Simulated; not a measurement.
Step 2 of the relaxation of Ti vacancy + W on the Ti site in rock-salt TiC, charge 0: positions (Å) and forces (eV/Å). Calculation: PBE, PAW (plane waves to 420 eV). 4×4×4 shifted k-points, no spin polarisation. The relaxation began from host sites. No random moves were made, so the site's symmetry is held.

```
63
Lattice="8.6661 0.0000 0.0000 0.0000 8.6661 0.0000 0.0000 0.0000 8.6661" Properties=species:S:1:pos:R:3:forces:R:3 pbc="T T T"
W      0.0000     2.1479     2.1479    0.0000   -0.2133   -0.2133
Ti     2.1582    -0.0025     2.1512   -0.0049   -0.0307   -0.0558
Ti     2.1582     2.1512    -0.0025   -0.0049   -0.0558   -0.0307
C      0.0000     0.0221     2.2019    0.0000    0.1603    0.0420
C      0.0000     2.2019     0.0221    0.0000    0.0420    0.1603
C      2.2128    -0.0002    -0.0002    0.1711   -0.0204   -0.0204
C      2.1559     2.1673     2.1673   -0.0316   -0.0509   -0.0509
Ti     0.0000    -0.0069     4.3379    0.0000    0.0173    0.1400
Ti     0.0000     2.1492     6.5167    0.0000   -0.1109   -0.0244
Ti     2.1534    -0.0016     6.5148   -0.0875   -0.0205    0.1353
Ti     2.1719     2.1659     4.3409   -0.0429   -0.0478   -0.0071
C      0.0000    -0.0023     6.4580    0.0000    0.0304   -0.2047
C      0.0000     2.1624     4.3259    0.0000    0.0505    0.0593
C      2.1642     0.0017     4.3302    0.0288    0.0148   -0.0368
C      2.1642     2.1639     6.5045   -0.0631   -0.0496    0.0533
Ti     0.0000     4.3379    -0.0069    0.0000    0.1400    0.0173
Ti     0.0000     6.5167     2.1492    0.0000   -0.0244   -0.1109
Ti     2.1719     4.3409     2.1659   -0.0429   -0.0071   -0.0478
Ti     2.1534     6.5148    -0.0016   -0.0875    0.1353   -0.0205
C      0.0000     4.3259     2.1624    0.0000    0.0593    0.0505
C      0.0000     6.4580    -0.0023    0.0000   -0.2047    0.0304
C      2.1642     4.3302     0.0017    0.0288   -0.0368    0.0148
C      2.1642     6.5045     2.1639   -0.0631    0.0533   -0.0496
Ti     0.0000     4.3345     4.3345    0.0000   -0.0079   -0.0079
Ti     0.0000     6.5104     6.5104    0.0000    0.0973    0.0973
Ti     2.1676     4.3332     6.4997   -0.0344    0.0074    0.0528
Ti     2.1676     6.4997     4.3332   -0.0344    0.0528    0.0074
C      0.0000     4.3294     6.4994    0.0000   -0.0042   -0.0093
C      0.0000     6.4994     4.3294    0.0000   -0.0093   -0.0042
C      2.1648     4.3306     4.3306   -0.0290   -0.0166   -0.0166
C      2.1639     6.5010     6.5010   -0.0510    0.0490    0.0490
Ti     4.3330    -0.0005    -0.0005    0.0000   -0.0075   -0.0075
Ti     4.3330     2.1671     2.1671    0.0000   -0.0469   -0.0469
Ti     6.5079    -0.0025     2.1512    0.0049   -0.0307   -0.0558
Ti     6.5079     2.1512    -0.0025    0.0049   -0.0558   -0.0307
C      4.3330     0.0015     2.1661    0.0000    0.0175    0.0339
C      4.3330     2.1661     0.0015    0.0000    0.0339    0.0175
C      6.4532    -0.0002    -0.0002   -0.1711   -0.0204   -0.0204
C      6.5101     2.1673     2.1673    0.0316   -0.0509   -0.0509
Ti     4.3330    -0.0011     4.3347    0.0000   -0.0181    0.0340
Ti     4.3330     2.1654     6.5008    0.0000   -0.0342    0.0416
Ti     6.5126    -0.0016     6.5148    0.0875   -0.0205    0.1353
Ti     6.4941     2.1659     4.3409    0.0429   -0.0478   -0.0071
C      4.3330    -0.0004     6.5000    0.0000    0.0015   -0.0665
C      4.3330     2.1668     4.3336    0.0000   -0.0148    0.0030
C      6.5019     0.0017     4.3302   -0.0288    0.0148   -0.0368
C      6.5019     2.1639     6.5045    0.0631   -0.0496    0.0533
Ti     4.3330     4.3347    -0.0011    0.0000    0.0340   -0.0181
Ti     4.3330     6.5008     2.1654    0.0000    0.0416   -0.0342
Ti     6.4941     4.3409     2.1659    0.0429   -0.0071   -0.0478
Ti     6.5126     6.5148    -0.0016    0.0875    0.1353   -0.0205
C      4.3330     4.3336     2.1668    0.0000    0.0030   -0.0148
C      4.3330     6.5000    -0.0004    0.0000   -0.0665    0.0015
C      6.5019     4.3302     0.0017   -0.0288   -0.0368    0.0148
C      6.5019     6.5045     2.1639    0.0631    0.0533   -0.0496
Ti     4.3330     4.3340     4.3340    0.0000    0.0149    0.0149
Ti     4.3330     6.4985     6.4985    0.0000    0.0493    0.0493
Ti     6.4984     4.3332     6.4997    0.0344    0.0074    0.0528
Ti     6.4984     6.4997     4.3332    0.0344    0.0528    0.0074
C      4.3330     4.3310     6.4997    0.0000    0.0019    0.0159
C      4.3330     6.4997     4.3310    0.0000    0.0159    0.0019
C      6.5012     4.3306     4.3306    0.0290   -0.0166   -0.0166
C      6.5022     6.5010     6.5010    0.0510    0.0490    0.0490
```

The cell's energy here lies 0.025 eV above the relaxed end, reached after 7 steps.
